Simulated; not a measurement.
Where the default PAW files enter, the runs use the earlier of the program's two default sets.

By LDA and PBEsol, the system below comes out a metal.

Input:

```
CELL_PARAMETERS angstrom
      2.47056     0.00000     0.00000
     -1.23528     2.13957     0.00000
      0.00000     0.00000     8.08823
ATOMIC_POSITIONS crystal
  Co 0.00000 0.00000 0.00000
  Co 0.00000 0.00000 0.50000
  Co 0.33333 0.66667 0.25000
  Co 0.66667 0.33333 0.75000
```

Space group of this cell: P6_3/mmc. The cell is taken as given; by PBEsol its mean pressure is -6.3 GPa.

Signs of the converged moments (0: under 0.4 μB), in the order of the atoms: + + + +.

G/A is the ballistic (Sharvin) conductance per area of the perfect crystal, with no scattering. The current runs along the normal of the first two printed vectors, the (001) plane. All runs by the program, plane waves and PAW, without spin-orbit coupling; the base is PBEsol.

```tsv
run	mean pressure (GPa)	G/A, both spins (10¹⁵ S/m²)
base	-6.3	1.10
all lengths scaled by 0.98	8.8	1.12
all lengths scaled by 1.02	-17.2	?
lda in place of pbesol	-14.7	?
lengths across the current scaled by 0.98, ions clamped	3.6	1.12
lengths across the current scaled by 1.02, ions clamped	-13.9	1.03
lengths along the current scaled by 0.97, ions clamped	0.7	?
lengths along the current scaled by 1.03, ions clamped	-11.8	1.10
```

Task: Complete the blanks.

Result: 
- all lengths scaled by 1.02, G/A, both spins (10¹⁵ S/m²): 1.06
- lda in place of pbesol, G/A, both spins (10¹⁵ S/m²): 1.09
- lengths along the current scaled by 0.97, ions clamped, G/A, both spins (10¹⁵ S/m²): 1.07
